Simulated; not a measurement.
Results of PBEsol (plane waves, PAW) for BP (P6₃mc, No. 186; start mp-1008559; another space group than a measured phase of this formula).

Settings: plane-wave cutoff 520 eV, 12×12×6 k mesh (along the axes of the cell as run), Fermi–Dirac smearing 0.01 eV, scalar-relativistic PAW data made under PBE.

Computed at the level's own relaxed cell.

```
BP
1.0
    3.17924     0.00000     0.00000
   -1.58962     2.75330     0.00000
    0.00000     0.00000     5.27427
B P
2 2
Direct
  0.66667   0.33333   0.50045
  0.33333   0.66667   0.00045
  0.66667   0.33333   0.87455
  0.33333   0.66667   0.37455
```

### Question
List the 10 lowest band energies at Γ above −25 eV (eV, relative to the valence band maximum), grouping those that round alike.

### Answer
At Γ: -15.92, -12.63, -9.51, -2.15 (×2), -0.46, 0.00 (×2), 2.69 (×2).

Note: the relaxation could not lower the start's symmetry, so the cell can be a saddle point above a distorted one.

A start named mp-… is a Materials Project structure, which can be a computed phase never made.
